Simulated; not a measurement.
Base system: CdS in the zinc blende structure (space group F-43m, No. 216; a = 5.927 Å). Axes: x, y, z lie along the cube axes.

Method: DFT with PBE, PAW potentials and a 420 eV plane-wave cutoff, no SOC.

Before the change:

| Property | Result |
|---|---|
| Shortest interatomic distance | 256.6 pm |
| Band gap | 1.04 eV |

Modification: a free-standing slab of 3 layers (6 atoms, 2 a layer) is cut normal to [110], with 15 Å of vacuum and the in-plane cell held at bulk.

Q: What happens to the excess energy per area of both faces?

A: The excess energy per area of both faces (slab less bulk energy over the cell's area: twice a surface energy) is 0.76 J/m².

Q: What happens to the shortest interatomic distance?

A: The shortest interatomic distance shrinks by 8.8 pm to 247.8 pm.

Q: What does the calculation give for the gap character after the change?

A: The gap character amounts to direct at Γ.

Q: How does this affect the band gap?

A: The band gap grows by 0.71 eV to 1.75 eV.

Q: What does the calculation give for the change of the spacing d12 from its bulk value of 2.095 Å after the change?

A: The change of the spacing d12 from its bulk value of 2.095 Å comes out as -5.9 %.

The excess energy carries the mismatch between the slab's and the bulk's meshes. Stability against distortions was not tested. Labels are those of the standard path for the cell's own space group.
